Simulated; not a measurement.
**Na2S, response to strain**

Start from Na2S in the anti-fluorite structure (space group Fm-3m, No. 225).

```yaml
crystal:
  lattice:
    - [0.00000, 3.25070, 3.25070]
    - [3.25070, 0.00000, 3.25070]
    - [3.25070, 3.25070, 0.00000]
  atoms:
    - { symbol: Na, position: [0.25000, 0.25000, 0.25000] }
    - { symbol: Na, position: [0.75000, 0.75000, 0.75000] }
    - { symbol: S, position: [0.00000, 0.00000, 0.00000] }
```

Cartesian axes are those of the cell as printed.

Strains are applied to the cell and any free atomic positions relax; under biaxial strain the out-of-plane vector relaxes too.

Method: PBEsol (PAW; 420 eV plane waves; spin-orbit coupling left out).

Notes on the quantities. pressure: mean of the normal stresses, compression positive.

| case | ratio −ε⊥/ε∥ | band gap | pressure |
|---|---|---|---|
| base | – | 2.43 eV | 0.1 kbar |
| biaxial strain −3.00 %, plane normal [001], relaxed out of plane | 0.63 | 2.52 eV | 13.4 kbar |
| biaxial strain −2.00 %, plane normal [001], relaxed out of plane | 0.62 | 2.49 eV | 8.7 kbar |
| biaxial strain −1.50 %, plane normal [001], relaxed out of plane | 0.62 | 2.48 eV | 6.5 kbar |
| biaxial strain +0.50 %, plane normal [001], relaxed out of plane | – | 2.40 eV | -2.1 kbar |
| biaxial strain +1.00 %, plane normal [001], relaxed out of plane | 0.57 | 2.36 eV | -4.0 kbar |
| biaxial strain +1.50 %, plane normal [001], relaxed out of plane | 0.57 | 2.33 eV | -6.0 kbar |
| biaxial strain +2.00 %, plane normal [001], relaxed out of plane | 0.56 | 2.30 eV | -7.9 kbar |
| biaxial strain +2.50 %, plane normal [001], relaxed out of plane | 0.56 | 2.27 eV | -9.7 kbar |
| biaxial strain +3.00 %, plane normal [001], relaxed out of plane | 0.55 | 2.24 eV | -11.6 kbar |

No phonon test of stability was made.
